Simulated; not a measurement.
ZrO2, response to strain

Base system: ZrO$_{2}$ (space group P4_2/nmc, No. 137).

```yaml
crystal:
  lattice:
    - [3.58446, 0.00000, 0.00000]
    - [0.00000, 3.58446, 0.00000]
    - [0.00000, 0.00000, 5.17872]
  atoms:
    - { symbol: Zr, position: [0.00000, 0.00000, 0.00000] }
    - { symbol: Zr, position: [0.50000, 0.50000, 0.50000] }
    - { symbol: O, position: [0.00000, 0.50000, 0.20116] }
    - { symbol: O, position: [0.00000, 0.50000, 0.70116] }
    - { symbol: O, position: [0.50000, 0.00000, 0.29884] }
    - { symbol: O, position: [0.50000, 0.00000, 0.79884] }
```

Cartesian axes are those of the cell as printed.

Strains are applied to the cell and any free atomic positions relax; under biaxial strain the out-of-plane vector relaxes too; under stress the whole cell relaxes.

Levels (PAW, earlier PAW set): PBEsol (420 eV, no spin-orbit coupling); r2SCAN (500 eV, no SOC); HSE06 (420 eV, without spin-orbit coupling); PBEsol+SOC (420 eV, with spin-orbit coupling).

Band gaps by level, all at the geometries relaxed with PBEsol:

| case | PBEsol | r2SCAN | HSE06 | PBEsol+SOC |
|---|---|---|---|---|
| base | 4.00 eV | 4.62 eV | 5.73 eV | 4.00 eV |
| biaxial strain −2.33 %, plane normal [001], relaxed out of plane | 4.15 eV | 4.76 eV | 5.88 eV | 4.15 eV |
| uniaxial stress, 2 GPa tension along z | 4.06 eV | 4.66 eV | 5.75 eV | – |
| tensor shear ε_xz = −0.76 % | 4.01 eV | 4.62 eV | 5.73 eV | 4.01 eV |

Single points use the geometry relaxed with PBEsol. The hybrid gap comes from the SCF mesh plus the semilocal run's edge points and a few special points and is an upper bound. Differences between runs with and without spin-orbit coupling are approximate. Stability under load was not tested beyond the relaxation. This is not the structure that ZrO2 has at room temperature and ambient pressure.
